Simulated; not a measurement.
# Amorphous Si24O48Ir

A CHGNet melt-quench gave the starting glass, which DFT then relaxed. O atoms were pushed apart under 1.9 Å during the dynamics, to hinder bonds among them. The hot cell started wider than the set density and was brought back towards it in steps. It is the lowest in DFT energy of 2 quenches. It is a model cell: composition and starting density were chosen by hand, and all elements were melted together. No dispersion term was used.

Methods: PBE, scalar-relativistic without spin-orbit coupling; r2SCAN, scalar-relativistic without spin-orbit coupling; HSE06, scalar-relativistic without spin-orbit coupling. Geometry, pressure, stress and energy are those of the PBE run. Its sampling: a 2×2×2 Γ-centred mesh; Fermi-Dirac width 0.02 eV; collinear spin, started from a total moment of 1 μB (at the end a net moment of 3.0 μB). Other functionals are single points at the zone centre (r2SCAN at 500 eV; exact exchange cut at the cell's faces), free to take moments where seeds were set. In the spin-polarised cell the level spacing at the Fermi energy can part levels of unlike spin. At PBE the levels at both edges of the gap are localised (band-tail or defect states), and the nearest spread-out levels lie 5.6 eV apart at the zone centre. The runs ended in different spin states, so the spacings below don't show the effect of functional or mesh alone. The two states with a net moment of 1 μB hold partly antiparallel moments (absolute moments of 3.1 μB in PBE and 2.5 μB in r2SCAN), so they aren't simple one-electron low-spin states. The r2SCAN and HSE06 states weren't checked for stability, and lower spin states may exist.

| Quantity | Result |
|---|---|
| Number of atoms in the cell | 73 |
| Density (held, not predicted) | 2.47 g/cm³ |
| Volume per atom | 15.06 Å³ |
| Pressure on a 2×2×2 Γ-centred mesh | 14.8 kbar |
| Largest force and stress component on that mesh (the relaxation ran on the zone centre alone) | 0.03 eV/Å and 2.1 GPa |
| Level spacing at the Fermi energy on a 2×2×2 Γ-centred mesh (PBE) | 0.23 eV |
| Level spacing at the Fermi energy at the zone centre (PBE, net moment 1 μB) | 0.27 eV |
| Level spacing at the Fermi energy at the zone centre (r2SCAN, net moment 1 μB) | 0.88 eV |
| Level spacing at the Fermi energy at the zone centre (HSE06, net moment 3 μB) | 2.01 eV |
| Net moment on a 2×2×2 Γ-centred mesh (PBE) | 3.00 μB |

Neighbours within Si-Si 2.60 Å, Si-O 1.98 Å, Si-Ir 2.77 Å, O-O 1.58 Å, O-Ir 2.48 Å, Ir-Ir 3.10 Å count as bonded. Two cations that share two anions don't count as bonded, nor two that share one unless they lie closer than Si-Si 2.38 Å, Si-Ir 2.70 Å, Ir-Ir 3.02 Å.

```yaml
Mean coordination of Si by anions: 3.96 (1 with 3, 23 with 4); 1 close contacts or bonds to cations besides
Mean coordination of O: 2.02 (47 with 2, 1 with 3)
Mean coordination of Ir by anions: 2.00 (1 with 2); 1 close contacts or bonds to cations besides
Mean Si-O bond: 1.637 Å (spread 0.027 Å, 95 counted)
Mean O-Ir bond: 1.905 Å (spread 0.037 Å, 2 counted)
```

Its density started from a set value of 2.47 g/cm³. The simulated quench (nominally 320 K/ps over its main leg) is rapid and tends to freeze in more defects than a deposited or slowly cooled glass has. Values belong to this one cell and scatter from quench to quench. The volume was held where the preparation left it, at a PBE pressure of 1.5 GPa. Stress components on the final sampling reach 2.1 GPa.
